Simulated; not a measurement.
The reference is ZrS₂ in the CdI2 type structure (space group P-3m1, No. 164; layered, stacked along the Cartesian z axis).

```
ZrS2
1.0
    3.63482     0.00000     0.00000
   -1.81741     3.14785     0.00000
    0.00000     0.00000     5.71966
Zr S
1 2
Direct
  0.00000   0.00000   0.00000
  0.33333   0.66667   0.25534
  0.66667   0.33333   0.74466
```

Cartesian axes are those of the cell as printed.

Level of theory: Kohn–Sham DFT with the PBE-D3(BJ) functional, run with PAW and 420 eV plane waves, without spin-orbit coupling.

One thing is altered: uniaxial strain ε_zz = +5.84 %, all other strain components held at zero; the atoms relax in the strained cell.

Q: Predict the stress tensor and what it implies for the stiffness.

A: Stress of the strained cell less that of the base (GPa, compression positive):
```
  -0.24    0.00    0.00
   0.00   -0.24    0.00
   0.00    0.00   -1.60
```

Then −Δσ_ii/ε with ε = 0.0584 gives secant stiffness values (nonlinear terms included at this strain): C33 ≈ 27 GPa.

As a check, the harmonic strain energy −½ V₀ Δσ:ε is 6.4 meV/atom; the computed energy rise is 7.6 meV/atom.

Stability against distortions was not tested.
